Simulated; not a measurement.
**ZnGeO$_{3}$ (space group R-3, No. 148; a cell from a computed database, its experimental status unchecked; ilmenite type, bonded in three dimensions)**

```yaml
crystal:
  lattice:
    - [2.49087, 1.43810, 4.61002]
    - [-2.49087, 1.43810, 4.61002]
    - [0.00000, -2.87620, 4.61002]
  atoms:
    - { symbol: Zn, position: [0.36803, 0.36803, 0.36803] }
    - { symbol: Zn, position: [0.63197, 0.63197, 0.63197] }
    - { symbol: Ge, position: [0.15613, 0.15613, 0.15613] }
    - { symbol: Ge, position: [0.84387, 0.84387, 0.84387] }
    - { symbol: O, position: [0.78399, 0.04627, 0.43899] }
    - { symbol: O, position: [0.21601, 0.95373, 0.56101] }
    - { symbol: O, position: [0.04627, 0.43899, 0.78399] }
    - { symbol: O, position: [0.95373, 0.56101, 0.21601] }
    - { symbol: O, position: [0.43899, 0.78399, 0.04627] }
    - { symbol: O, position: [0.56101, 0.21601, 0.95373] }
```

The values are results of PBEsol, PAW, 420 eV (spin-orbit coupling left out), not measurements. k-mesh 8×8×8 (Γ-centred); smearing 0.05 eV (Fermi–Dirac).

| Property | Result |
|---|---|
| Volume per atom | 9.91 Å³ |
| Density | 6.24 g/cm³ |
| Band gap | 2.38 eV, indirect, k = (0, 0.125, 1/4) in the run's primitive reciprocal basis → Γ |
| Electron mass | 0.23 mₑ |
| Lowest conduction-band minima above the VBM | Γ 2.38 eV |
| Total energy | -1843.498 eV/atom (σ→0; compares only within this code and set-up) |

Masses are band curvatures over ±0.01 Å⁻¹ around the edge. Whether these cells are dynamically stable was not tested. No dispersion term is included in the PBEsol runs.
